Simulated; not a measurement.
Starting structure for a constructed model of the (0001) surface of hcp Co, ferromagnetic, p(2x2) surface alloy, Au on one Co site of the top plane (bottom of the slab: a bare face, its two planes held).

```
CELL_PARAMETERS angstrom
      4.98583     0.00000     0.00000
     -2.49292     4.31786     0.00000
      0.00000     0.00000    26.50000
ATOMIC_POSITIONS crystal
  Co 0.33333 0.16667 0.30950
  Co 0.33333 0.66667 0.30950
  Co 0.83333 0.16667 0.30950
  Co 0.83333 0.66667 0.30950
  Co 0.16667 0.33333 0.38559
  Co 0.16667 0.83333 0.38559
  Co 0.66667 0.33333 0.38559
  Co 0.66667 0.83333 0.38559
  Co 0.33333 0.16667 0.46167
  Co 0.33333 0.66667 0.46167
  Co 0.83333 0.16667 0.46167
  Co 0.83333 0.66667 0.46167
  Co 0.16667 0.33333 0.53776
  Co 0.16667 0.83333 0.53776
  Co 0.66667 0.33333 0.53776
  Co 0.66667 0.83333 0.53776
  Co 0.33333 0.16667 0.61385
  Co 0.33333 0.66667 0.61385
  Co 0.83333 0.16667 0.61385
  Co 0.83333 0.66667 0.61385
  Au 0.16667 0.33333 0.69050
  Co 0.16667 0.83333 0.69050
  Co 0.66667 0.33333 0.69050
  Co 0.66667 0.83333 0.69050
```

All values below come from PBE (plane waves to 420 eV, PAW).

Model: 24-atom slab, 10.1 Å thick at the start (thin: gaps and levels are the slab's own), 9x9x1 mesh, Fermi-Dirac 0.1 eV, dipole correction, 8 atoms held, the rest relaxed; start symmetry kept, larger cells not searched; spin-polarised, no spin-orbit, no U. Held atoms (counted from 1): 1, 2, 3, 4, 5, 6, 7, 8.

Question: Which atoms move most when this structure relaxes, how far, and what energy is gained?

Answer: the energy falls by 0.44 eV. The run ends with a moment of 38.1 μB a cell. It is one candidate, not shown to be the stable structure of the face. Moves over a fifth of the largest (Å, atoms counted from 1):

| atom | Δx | Δy | Δz |
|---|---|---|---|
| Au21 | 0.00 | 0.00 | 0.43 |

Path of the relaxation:

| step | E − E_final (eV) | largest force component (eV/Å) |
|---|---|---|
| 1 | 0.442 | 2.435 |
| 2 | 0.176 | 1.176 |
| 3 | 0.030 | 0.306 |
| 4 | 0.001 | 0.061 |
| 5 | 0.000 | 0.007 |
